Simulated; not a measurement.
The reference is GaN in the zinc blende structure (space group F-43m, No. 216; a = 4.549 Å). Axes: x, y, z lie along the cube axes.

It is then changed as follows: biaxial strain −1.06 %, plane normal [001], relaxed out of plane (Cartesian); in-plane vectors clamped, the third vector and the atoms free.

Levels (PAW, earlier PAW set): PBE (420 eV, without spin-orbit coupling); r2SCAN (500 eV, no spin-orbit coupling); HSE06 (420 eV, scalar-relativistic without spin-orbit coupling); PBE+SOC (420 eV, noncollinear with spin-orbit coupling); HSE06+SOC (420 eV, with spin-orbit coupling).

One geometry, relaxed with PBE, under each level:

The valence-band top lists the three highest levels at Γ (Kramers pairs under SOC), from the VBM.

```csv
level,band gap,lowest conduction level above the VBM at special points,valence-band top at Γ,electron mass,pressure
PBE,1.57 eV,Γ 1.57 eV; X 3.27 eV; M 3.41 eV; N 4.48 eV,"0.00, 0.00, -0.10 eV",0.15 mₑ (at Γ),1.83 GPa
r2SCAN,1.98 eV,Γ 1.98 eV; X 3.68 eV; M 3.82 eV; N 5.01 eV,–,0.16 mₑ (at Γ),-4.33 GPa
HSE06,?,?,–,–,–
PBE+SOC,1.57 eV,Γ 1.57 eV; X 3.27 eV; M 3.40 eV; N 4.47 eV,"0.00, -0.01, -0.11 eV",0.15 mₑ (at Γ),1.81 GPa
HSE06+SOC,?,?,?,–,–
```

Question: Give the withheld HSE06 and HSE06+SOC results.

Answer: 
- HSE06, band gap: 2.79 eV
- HSE06, lowest conduction level above the VBM at special points: Γ 2.79 eV; X 4.36 eV; M 4.50 eV
- HSE06+SOC, band gap: 2.79 eV
- HSE06+SOC, lowest conduction level above the VBM at special points: Γ 2.79 eV; X 4.35 eV; M 4.49 eV
- HSE06+SOC, valence-band top at Γ: 0.00, -0.01, -0.11 eV

Single points use the geometry relaxed with PBE. Their cutoffs differ, which shifts pressures a little. Differences between runs with and without spin-orbit coupling are approximate. Masses are band curvatures over ±0.01 Å⁻¹ around the edge. Stability against distortions was not tested. This is not the structure that GaN has at room temperature and ambient pressure. k-point labels follow each cell's own Brillouin zone.
